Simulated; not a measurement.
Antifluorite K₂O, treated with r²SCAN (plane waves, PAW).

Settings: plane-wave cutoff 560 eV, 10×10×10 k mesh, Fermi–Dirac smearing 0.01 eV, scalar-relativistic PAW data made under PBE.

Pressure at four volumes; x = ln(V/21.479 Å³). One pressure is withheld.

```
V (Å³/atom)        x  P (GPa)
-----------  -------  -------
20.191       -0.0618        ?
20.620       -0.0408    1.452
21.479        0.0000    0.000
22.768        0.0583   -1.659
```

Question: Pass a parabola P(x) through the three rows shown, estimate the bulk modulus and its pressure derivative near zero pressure, and predict the withheld pressure.

Answer: Slopes between the rows: (0.000 − (1.452))/(0.0000 − (-0.0408)) = -35.59 and (-1.659 − (0.000))/(0.0583 − (0.0000)) = -28.46 GPa. Their difference over the span 0.0991 is c = 7.13/0.0991 = 71.9 GPa, so P(x) = 1.452 + (-35.59)(x − (-0.0408)) + 71.9 (x − (-0.0408))(x − (0.0000)). At the middle row B = −dP/dx = −[-35.59 + 71.9 × 0.0408] = 32.7 GPa, and B′ = dB/dP = 2c/B = 4.4. At x = -0.0618 the parabola gives 2.293 GPa; the run gives 2.307 GPa. The Birch–Murnaghan fit to the energies at all volumes has B0 = 32.4 GPa and B′ = 4.5.

The program is a quantum-chemistry and plane-wave code.
